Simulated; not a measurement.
The size of the site moment on metal in a series of structures.

Cell A: a sheet of composition ScC16 built on C (graphite, P6₃/mmc) (0001), 17 atoms, hexagonal cell of 4.93 Å (21.0 Å²), symmetry P6/mmm, 3.9 Å thick under 15 Å of vacuum, in-plane vectors held at the crystal's; planes from bottom to top: C8 | Sc | C8; foreign atoms: Sc bound to 12 C at 2.42 Å; spin state with PBE: no moments, k-point mesh 7×7×1.
```
CELL_PARAMETERS angstrom
      4.92992     0.00000     0.00000
     -2.46496     4.26944     0.00000
      0.00000     0.00000    19.28068
ATOMIC_POSITIONS crystal
  C  0.16749 0.33499 0.39859
  C  0.33499 0.16749 0.39859
  C  0.16749 0.83251 0.39859
  C  0.33333 0.66667 0.40029
  C  0.66667 0.33333 0.40029
  C  0.83251 0.16749 0.39859
  C  0.66501 0.83251 0.39859
  C  0.83251 0.66501 0.39859
  Sc 0.00000 0.00000 0.50000
  C  0.16749 0.33499 0.60141
  C  0.33499 0.16749 0.60141
  C  0.16749 0.83251 0.60141
  C  0.33333 0.66667 0.59971
  C  0.66667 0.33333 0.59971
  C  0.83251 0.16749 0.60141
  C  0.66501 0.83251 0.60141
  C  0.83251 0.66501 0.60141
```

Cell B: a sheet of composition CrC16 built on C (graphite, P6₃/mmc) (0001), with 12 atoms on that crystal's sites, 17 atoms, hexagonal cell of 4.93 Å (21.0 Å²), symmetry P6/mmm, 3.4 Å thick under 16 Å of vacuum, in-plane vectors held at the crystal's; planes from bottom to top: C8 | Cr | C8; foreign atoms: Cr bound to 12 C at 2.24 Å; spin state with PBE: net moment 1.7 μB a cell, k-point mesh 7×7×1.
```yaml
crystal:
  lattice:
    - [4.92992, 0.00000, 0.00000]
    - [-2.46496, 4.26944, 0.00000]
    - [0.00000, 0.00000, 19.09311]
  atoms:
    - { symbol: C, position: [0.16755, 0.33509, 0.41006] }
    - { symbol: C, position: [0.33509, 0.16755, 0.41006] }
    - { symbol: C, position: [0.16755, 0.83245, 0.41006] }
    - { symbol: C, position: [0.33333, 0.66667, 0.41074] }
    - { symbol: C, position: [0.66667, 0.33333, 0.41074] }
    - { symbol: C, position: [0.83245, 0.16755, 0.41006] }
    - { symbol: C, position: [0.66491, 0.83245, 0.41006] }
    - { symbol: C, position: [0.83245, 0.66491, 0.41006] }
    - { symbol: Cr, position: [0.00000, 0.00000, 0.50000] }
    - { symbol: C, position: [0.16755, 0.33509, 0.58994] }
    - { symbol: C, position: [0.33509, 0.16755, 0.58994] }
    - { symbol: C, position: [0.16755, 0.83245, 0.58994] }
    - { symbol: C, position: [0.33333, 0.66667, 0.58926] }
    - { symbol: C, position: [0.66667, 0.33333, 0.58926] }
    - { symbol: C, position: [0.83245, 0.16755, 0.58994] }
    - { symbol: C, position: [0.66491, 0.83245, 0.58994] }
    - { symbol: C, position: [0.83245, 0.66491, 0.58994] }
```

Cell C: a sheet of composition MnC16 built on C (graphite, P6₃/mmc) (0001), with 12 atoms on that crystal's sites, 17 atoms, hexagonal cell of 4.93 Å (21.0 Å²), symmetry P6/mmm, 3.3 Å thick under 16 Å of vacuum, in-plane vectors held at the crystal's; planes from bottom to top: C8 | Mn | C8; foreign atoms: Mn bound to 12 C at 2.18 Å; spin state with PBE: net moment 0.5 μB a cell, k-point mesh 7×7×1.
```
CELL_PARAMETERS angstrom
      4.92992     0.00000     0.00000
     -2.46496     4.26944     0.00000
      0.00000     0.00000    19.09311
ATOMIC_POSITIONS crystal
  C  0.16748 0.33496 0.41356
  C  0.33496 0.16748 0.41356
  C  0.16748 0.83252 0.41356
  C  0.33333 0.66667 0.41403
  C  0.66667 0.33333 0.41403
  C  0.83252 0.16748 0.41356
  C  0.66504 0.83252 0.41356
  C  0.83252 0.66504 0.41356
  Mn 0.00000 0.00000 0.50000
  C  0.16748 0.33496 0.58644
  C  0.33496 0.16748 0.58644
  C  0.16748 0.83252 0.58644
  C  0.33333 0.66667 0.58597
  C  0.66667 0.33333 0.58597
  C  0.83252 0.16748 0.58644
  C  0.66504 0.83252 0.58644
  C  0.83252 0.66504 0.58644
```

Cell D: a sheet of composition FeC16 built on C (graphite, P6₃/mmc) (0001), with 12 atoms on that crystal's sites, 17 atoms, hexagonal cell of 4.93 Å (21.0 Å²), symmetry P6/mmm, 3.3 Å thick under 16 Å of vacuum, in-plane vectors held at the crystal's; planes from bottom to top: C8 | Fe | C8; foreign atoms: Fe bound to 12 C at 2.18 Å; spin state with PBE: no moments, k-point mesh 7×7×1.
```
CELL_PARAMETERS angstrom
      4.92992     0.00000     0.00000
     -2.46496     4.26944     0.00000
      0.00000     0.00000    19.09311
ATOMIC_POSITIONS crystal
  C  0.16732 0.33463 0.41342
  C  0.33463 0.16732 0.41342
  C  0.16732 0.83268 0.41342
  C  0.33333 0.66667 0.41351
  C  0.66667 0.33333 0.41351
  C  0.83268 0.16732 0.41342
  C  0.66537 0.83268 0.41342
  C  0.83268 0.66537 0.41342
  Fe 0.00000 0.00000 0.50000
  C  0.16732 0.33463 0.58658
  C  0.33463 0.16732 0.58658
  C  0.16732 0.83268 0.58658
  C  0.33333 0.66667 0.58649
  C  0.66667 0.33333 0.58649
  C  0.83268 0.16732 0.58658
  C  0.66537 0.83268 0.58658
  C  0.83268 0.66537 0.58658
```

Cell E: a sheet of composition CoC16 built on C (graphite, P6₃/mmc) (0001), with 12 atoms on that crystal's sites, 17 atoms, hexagonal cell of 4.93 Å (21.0 Å²), symmetry P6/mmm, 3.5 Å thick under 16 Å of vacuum, in-plane vectors held at the crystal's; planes from bottom to top: C8 | Co | C8; foreign atoms: Co bound to 12 C at 2.25 Å; spin state with PBE: net moment 1.2 μB a cell, k-point mesh 7×7×1.
```xyz
17
Lattice="4.9299 0.0000 0.0000 -2.4650 4.2694 0.0000 0.0000 0.0000 19.0931" Properties=species:S:1:pos:R:3 pbc="T T T"
C      0.0000     1.4288     7.8074
C      1.2374     0.7144     7.8074
C     -1.2276     3.5550     7.8074
C      0.0000     2.8463     7.8056
C      2.4650     1.4231     7.8056
C      3.6925     0.7144     7.8074
C      1.2276     3.5550     7.8074
C      2.4650     2.8406     7.8074
Co     0.0000     0.0000     9.5466
C      0.0000     1.4288    11.2857
C      1.2374     0.7144    11.2857
C     -1.2276     3.5550    11.2857
C      0.0000     2.8463    11.2875
C      2.4650     1.4231    11.2875
C      3.6925     0.7144    11.2857
C      1.2276     3.5550    11.2857
C      2.4650     2.8406    11.2857
```

Plane-wave PAW calculations with the program, its PAW set soft_1, cutoff 420 eV, 500 eV for r2SCAN. The structures are at rest with PBE+D3(BJ), within the held lattices; the values are from single points on them. Cell C was relaxed in a state without moments, so its structure isn't relaxed for the magnetic state listed here. Neutral cells; Fermi-Dirac smearing of at most 0.05 eV in the solids, energies taken to zero width. The lattices are those relaxed with PBE+D3(BJ) or held as stated, so at other levels the solids can be strained, which adds to the spread. No structure search was made; lower ones may exist. No search over spin orders was made beyond those shown. A dispersion term ran beside these levels; it doesn't touch the electrons. Spin density integrated in a sphere around each atom; mean over the atoms, with the range where they differ.

Values (μB):

| system | PBE | r2SCAN |
|---|---|---|
| A | 0.00 | 0.00 |
| B | 1.68 | 2.29 |
| C | 0.53 | 0.86 |
| D | 0.00 | 0.12 |
| E | 1.23 | 1.49 |

With PBE the value is lowest for A and D and highest for B. With r2SCAN the value is lowest for A and highest for B.
